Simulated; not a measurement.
## BeTe: strain along the normal

BeTe (zinc blende, F-43m, 21.418 Å³/atom at rest) under an equal strain ε in the (001) plane with the normal axis free, as in a coherent film. LDA in a plane-wave DFT program (PAW, default set), 420 eV, 10×10×10 Γ-centred mesh, Fermi-Dirac smearing 0.05 eV; ions are relaxed within the symmetry of each cell.

Here s stands for strain and y for normal strain.

```
strain (%)  normal strain (%)
----------  -----------------
-3.00                       ?
-1.50                    1.20
-1.00                    0.81
-0.50                    0.41
0.00                     0.00
0.50                    -0.40
1.00                    -0.81
1.50                    -1.23
```

Fit y of the 7 rows that show it with a straight line. Means: s 0, y -0.003. About the means, the sum of products is -5.6700 and the sum of squares of s is 7.0000; the slope is their ratio. Least squares gives y = -0.003 - 0.8100·s. Residuals (row less fit): -0.012, 0.003, 0.008, 0.003, 0.008, 0.003, -0.012; standard error 0.009 (degrees of freedom: 5). The slope, -0.81, is the elastic response of the normal axis, −2C12/C11 for this plane.

Estimate the missing y (s = -3.00); what did the run itself give?

y = -0.003 - 0.8100 × (-3.0) = 2.427%. The calculation gives 2.37%, 0.057% below the prediction (1.6 % of the range of y with this row included). The row lies outside the fitted rows, so this is an extrapolation. From the scatter of the fitted rows alone, a prediction at this place has a standard error of 0.015%, so the miss is 3.8 times that.

One order more, fitted to all 13 runs of the series, follows each within 0.01, so the miss is the next term of a smooth law. Rows are the converged runs of the series near zero and its far end; series whose fitted rows scatter by over a few per cent of the range, as at a crossing or softening among them, aren't shown in this form. Most that stay on the fit to the last digits aren't either.
